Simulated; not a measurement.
# Size of the site moment on metal (μB)

Cell A: Fe (bcc, Im-3m), 1 atom in the cell, k-point mesh 30×30×30 on the run's own vectors. Conventional cell: a = 2.8316 Å, b = 2.8316 Å, c = 2.8316 Å, α = 90.00°, β = 90.00°, γ = 90.00°.

Cell B: Co (hcp, P6₃/mmc), 2 atoms in the cell, k-point mesh 30×30×16 on the run's own vectors. Conventional cell: a = b = 2.493 Å, c = 4.037 Å, α = β = 90.00°, γ = 120.00°.

Cell C: Ni (fcc, Fm-3m), 1 atom in the cell, k-point mesh 30×30×30 on the run's own vectors. Conventional cell: a = 3.521 Å, b = 3.521 Å, c = 3.521 Å, α = 90.00°, β = 90.00°, γ = 90.00°.

All numbers come from an electronic-structure code, plane waves with PAW, its PAW set soft_1, cutoff 420 eV, 500 eV for r2SCAN. The structures are at rest with PBE; other levels are single points on them. HSE06 runs on coarser k-point meshes. Some cells are metallic or hold partly filled levels, where a hybrid on a coarse mesh is less sure. Neutral cells; Fermi-Dirac smearing of at most 0.10 eV in the solids, energies taken to zero width. The lattices are those relaxed with PBE, so at other levels the solids can be strained, which adds to the spread. Spin states are those reached from the starting moments, not proven ground states. A dispersion term ran beside these levels; it doesn't touch the electrons. Spin density integrated in a sphere around each atom; mean over the atoms, with the range where they differ.

```
cell   PBE  r2SCAN  HSE06
----  ----  ------  -----
A     2.21    2.75   2.97
B     1.68    1.90      …
C     0.67    0.81      …
```

**Question.** Fill in the missing entries.

**Answer.** 
- B, HSE06: 2.09
- C, HSE06: 1.02
